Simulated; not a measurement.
A relaxed cell of amorphous silicon nitride (Si₃₀N₄₀) (2.76 g/cm³) is scaled in volume and its atoms relax again. Method: PBE, scalar-relativistic without spin-orbit coupling (plane waves to 420 eV, PAW). Sampling: the zone centre alone; Fermi-Dirac width 0.02 eV; no spin polarisation.

Preparation: random packing, a CHGNet melt and quench, and a DFT relaxation. N atoms were pushed apart under 1.9 Å during the dynamics, to hinder bonds among them. It is the lowest in DFT energy of 2 quenches. It is a model cell: composition and starting density were chosen by hand, and all elements were melted together. No dispersion term was used. Its density started from a set value of 2.76 and ended at 2.76 g/cm³. The simulated quench (nominally 150 K/ps over its main leg) is rapid and tends to freeze in more defects than a deposited or slowly cooled glass has. Values belong to this one cell and scatter from quench to quench. The volume was held where the preparation left it, at a PBE pressure of -3.8 GPa (tension). Stress components on the final sampling reach 6.8 GPa.

Neighbours within Si-Si 2.60 Å, Si-N 2.32 Å, N-N 1.70 Å count as bonded. Two cations that share two anions don't count as bonded, nor two that share one unless they lie closer than Si-Si 2.38 Å.

Unscaled, the mean coordination (metal atoms count anions alone where O, N, F or Cl are present) is Si 4.07, N 3.05.

### Question
The volume is changed by -9 % and, separately, by -3 % from the unscaled cell. Give the energy change against the unscaled cell, the pressure and the coordination after each scaling.

### Answer

```csv
volume change,density (g/cm3),energy change (meV/atom),pressure (GPa),coordination Si,coordination N
-9 %,3.03,+8,7.3,4.07,3.05
-3 %,2.84,-4,0.3,4.07,3.05
```
